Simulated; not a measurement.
**Hypothetical zinc blende CsBr, element substitutions**

The reference is CsBr in the zinc blende structure (space group F-43m, No. 216; a = 8.1930 Å; a hypothetical phase, not in the database extracts checked).

Each row replaces one element on all its sites; cell and atoms are relaxed.

Computed with PBE (plane waves to 420 eV, PAW, no SOC).

| change | shortest interatomic distance | smallest direct gap | band gap | electron mass |
|---|---|---|---|---|
| base | 3.548 Å | 4.15 eV | 3.97 eV | 0.51 mₑ (at Γ) |
| Cs → K | 3.222 Å | 4.25 eV | 4.24 eV | 0.50 mₑ (at Γ) |
| Cs → La | 2.990 Å | – | zero | – |
| Br → Cl | 3.387 Å | 4.55 eV | 4.33 eV | 0.54 mₑ (at Γ) |
| Cs → Rb | 3.373 Å | 4.13 eV | 4.05 eV | 0.50 mₑ (at Γ) |

Effective masses come from finite differences of ±0.01 Å⁻¹. No phonon test of stability was made. As relaxed here, KBr, LaBr, CsCl and RbBr are hypothetical phases, not in the database extracts checked. All final runs are without spin polarisation. A zero or small gap of LaBr can be the functional's error rather than a property of the material.

The program is an electronic-structure code.
